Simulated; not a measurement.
Take GaSe in the beta-GaS type structure (space group P6_3/mmc, No. 194; a = 3.7049 Å, c = 15.5079 Å; layered, stacked along the Cartesian z axis) as the base.

Calculations: PBEsol-D3(BJ) (plane waves to 420 eV, PAW, no spin-orbit coupling), earlier PAW set.

One change was made to it. Results:

```
quantity                             base       after
-----------------------------  ----------  ----------
band gap                          0.82 eV        zero
shortest interatomic distance  4.559 bohr  4.828 bohr
```

Question: Which of these changes matches the shifts?
A) Ga → As
B) Ga → Ge
C) Se → S

Answer: A, Ga → As. For comparison, the shortest interatomic distance in the other runs: Se → S gives 4.374 bohr; Ga → Ge gives 4.768 bohr.

No phonon test of stability was made. As relaxed here, AsSe and GeSe are hypothetical phases, not in the database extracts checked. All final runs are without spin polarisation. AsSe and GeSe changed shape or symmetry markedly on relaxing and may have left the parent's structure type. Gaps under 0.05 eV, about the width of the smearing, are given as zero. The zero or small gap of GeSe can change with the level of theory.

The program is a first-principles code.
